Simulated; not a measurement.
A junction of AlAs and GaAs (zinc blende or diamond type) with the (110) plane, the lattice of AlAs, plain interfaces has a valence offset of +0.51 eV and a conduction offset of -0.60 eV (GaAs less AlAs; cell of 7/7 layers).

Plane-wave PAW runs of the program at 420 eV without spin–orbit coupling: superlattices relaxed at PBE give the line-up of the potential, and HSE06 the edges of the strained bulks, on coarser meshes and at the points of PBE's edges. Conduction edges are the lowest valleys, and lattices are PBE's, which mostly lie over measured ones. Materials are held in the type named, stable or not, and perovskites are cubic and untilted by symmetry.

The pair is picked from cases where an offset moves by 0.05 eV or more; larger jumps than 0.2 eV per 1 % of strain, or 0.6 eV, are left out as doubtful line-ups.

Q: How do they change on going to the lattice of Ge, all else kept?

A: The valence offset stays within 0.05 eV, at +0.47 eV, and the conduction offset moves by -0.07 eV to -0.67 eV.
